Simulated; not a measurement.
LO phonon frequency at L of zinc-blende InN (metastable phase) at several levels of theory

No measured value is used here.

```tsv
level (code)	value (cm⁻¹)	cell (Å³/atom)
LDA	585	15.07
PBE	546	16.09
PBE-D3(BJ)	562	15.75
PBE0	600	15.46
```

LDA, PBE, PBE-D3(BJ): the solid has no gap at this level, which affects its response. PBE-D3(BJ): the dispersion coefficients are held fixed in the derivatives. Each level is taken at its own relaxed cell. K meshes differ between the levels. The program's density-functional and Hartree–Fock values are scalar-relativistic unless marked +SOC, with PAW data made under PBE.

The program is a code for electronic structure.
